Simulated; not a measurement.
**Response to strain in HfN**

The reference is HfN in the rock salt structure (space group Fm-3m, No. 225; relaxed with 0.1 eV smearing).

```yaml
crystal:
  lattice:
    - [0.00000, 2.27415, 2.27415]
    - [2.27415, 0.00000, 2.27415]
    - [2.27415, 2.27415, 0.00000]
  atoms:
    - { symbol: N, position: [0.00000, 0.00000, 0.00000] }
    - { symbol: Hf, position: [0.50000, 0.50000, 0.50000] }
```

Cartesian axes are those of the cell as printed.

Strains are applied to the cell and any free atomic positions relax; under biaxial strain the out-of-plane vector relaxes too; under stress the whole cell relaxes.

Levels (PAW, earlier PAW set): PBE (420 eV, no spin-orbit coupling); r2SCAN (500 eV, without spin-orbit coupling).

The base cell above is that of PBE; each level relaxes its own structures.

Notes on the quantities. energy relative to the base: free energy F.

```csv
case,"energy relative to the base, PBE","energy relative to the base, r2SCAN"
"biaxial strain −3.57 %, plane normal [001], relaxed out of plane",+69 meV/atom,+72 meV/atom
"biaxial strain −0.75 %, plane normal [001], relaxed out of plane",+2.7 meV/atom,+2.8 meV/atom
isotropic strain −5.99 %,+0.381 eV/atom,+0.401 eV/atom
isotropic strain −3.93 %,+153 meV/atom,+161 meV/atom
isotropic strain +0.33 %,+0.9 meV/atom,+1.0 meV/atom
uniaxial strain ε_xx = +4.07 %,+29 meV/atom,+31 meV/atom
uniaxial strain ε_zz = +2.24 %,+9.6 meV/atom,+10 meV/atom
"strain tensor (xx, yy, zz, yz, xz, xy) = (−0.21, −1.08, +0.43, −1.55, −1.38, +0.69) %",+11 meV/atom,+12 meV/atom
tensor shear ε_xz = −0.87 %,+1.3 meV/atom,+1.4 meV/atom
"uniaxial stress, 0.5 GPa tension along x",0.0 meV/atom,0.0 meV/atom
tensor shear ε_xz = −1.37 %,+3.2 meV/atom,+3.5 meV/atom
```

The two levels differ by at most about 20 meV/atom. They put the cases in the same order.

Beyond what the load breaks, stability against distortions was not tested. The final runs are not spin-polarised. An odd electron count without spin: HfN.
